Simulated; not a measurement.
Take KBr in the rock salt structure (space group Fm-3m, No. 225; a = 6.549 Å) as the base. Axes: x, y, z lie along the cube axes.

Method: PBEsol (plane waves to 420 eV, PAW, without spin-orbit coupling).

Strains are applied to the cell and any free atomic positions relax; under biaxial strain the out-of-plane vector relaxes too.

One change was made to it. Results:

The valley order (the lowest conduction-band minima on the path, energy above the VBM, named in the base's zone) becomes Γ 4.34 eV; X along ⟨100⟩ 5.67 eV (base: Γ 4.34 eV; X along ⟨100⟩ 5.72 eV); the energy rises by 1.4 meV/atom.

Q: Which of these changes matches the shifts?
A) biaxial strain −1.67 %, plane normal [111], relaxed out of plane
B) biaxial strain +0.42 %, plane normal [111], relaxed out of plane
C) biaxial strain −0.42 %, plane normal [111], relaxed out of plane
D) biaxial strain +2.50 %, plane normal [111], relaxed out of plane
E) biaxial strain −2.50 %, plane normal [111], relaxed out of plane

A: A, biaxial strain −1.67 %, plane normal [111], relaxed out of plane. For comparison, the valley order in the other runs: biaxial strain −0.42 %, plane normal [111], relaxed out of plane gives Γ 4.34 eV; X along ⟨100⟩ 5.71 eV; biaxial strain +0.42 %, plane normal [111], relaxed out of plane gives Γ 4.32 eV; X along ⟨100⟩ 5.71 eV; biaxial strain −2.50 %, plane normal [111], relaxed out of plane gives Γ 4.34 eV; X along ⟨100⟩ 5.64 eV; biaxial strain +2.50 %, plane normal [111], relaxed out of plane gives Γ 4.20 eV; X along ⟨100⟩ 5.67 eV. Strain in the plane normal to [111] keeps the threefold axis, so the three X valleys stay equivalent.

The levels and masses belong to the bands next to the band gap. Stability against distortions was not tested.

The program is a code for electronic structure.
